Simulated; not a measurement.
The reference is Be in the hcp (Mg type) structure (space group P6_3/mmc, No. 194; a = 2.2627 Å, c = 3.5664 Å; relaxed with 0.1 eV smearing). Axes: x lies along a and z along c of the hexagonal cell.

The values are results of PBE (PAW; 420 eV plane waves; no spin-orbit coupling), not measurements.

The change: the cell is stretched by 1.00 % along x with no lateral relaxation; the atoms relax in the strained cell.

Task: Predict the stress tensor and what it implies for the stiffness.

Result: Stress of the strained cell less that of the base (GPa, compression positive):
```
   -3.0     0.0     0.0
    0.0    -0.3     0.0
    0.0     0.0    -0.1
```

Then −Δσ_ii/ε with ε = 0.0100 gives relaxed-ion elastic constants: C11 ≈ 299 GPa and C12 ≈ 30 GPa.

No phonon test of stability was made.
